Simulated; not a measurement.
**Zr, response to strain**

Consider Zr in the hcp (Mg type) structure (space group P6_3/mmc, No. 194; relaxed with 0.1 eV smearing).

```yaml
crystal:
  lattice:
    - [3.23075, 0.00000, 0.00000]
    - [-1.61538, 2.79791, 0.00000]
    - [0.00000, 0.00000, 5.17925]
  atoms:
    - { symbol: Zr, position: [0.33333, 0.66667, 0.75000] }
    - { symbol: Zr, position: [0.66667, 0.33333, 0.25000] }
```

Cartesian axes are those of the cell as printed.

Strains are applied to the cell and any free atomic positions relax; under biaxial strain the out-of-plane vector relaxes too.

Levels (PAW, earlier PAW set): PBE (420 eV, no spin-orbit coupling); r2SCAN (500 eV, no spin-orbit coupling).

The base cell above is that of PBE; each level relaxes its own structures.

Notes on the quantities. pressure: mean of the normal stresses, compression positive.

```json
[
 {"case": "biaxial strain +2.16 %, plane normal [001], relaxed out of plane", "pressure, PBE": "-2.1 GPa", "pressure, r2SCAN": "-2.3 GPa"},
 {"case": "biaxial strain +4.16 %, plane normal [001], relaxed out of plane", "pressure, PBE": "-3.8 GPa", "pressure, r2SCAN": "-4.2 GPa"},
 {"case": "uniaxial strain ε_xx = +3.56 %", "pressure, PBE": "-3.0 GPa", "pressure, r2SCAN": "(withheld)"},
 {"case": "uniaxial strain ε_zz = −0.77 %", "pressure, PBE": "0.8 GPa", "pressure, r2SCAN": "(withheld)"},
 {"case": "tensor shear ε_xy = −3.73 %", "pressure, PBE": "0.0 GPa", "pressure, r2SCAN": "0.1 GPa"}
]
```

**Question.** Some entries are withheld; estimate them.

**Answer.** 
- uniaxial strain ε_xx = +3.56 %, pressure, r2SCAN: -3.1 GPa
- uniaxial strain ε_zz = −0.77 %, pressure, r2SCAN: 0.8 GPa

The two levels differ by at most about 0.4 GPa. They put the cases in the same order.

Whether these cells are dynamically stable was not tested. All final runs are without spin polarisation.
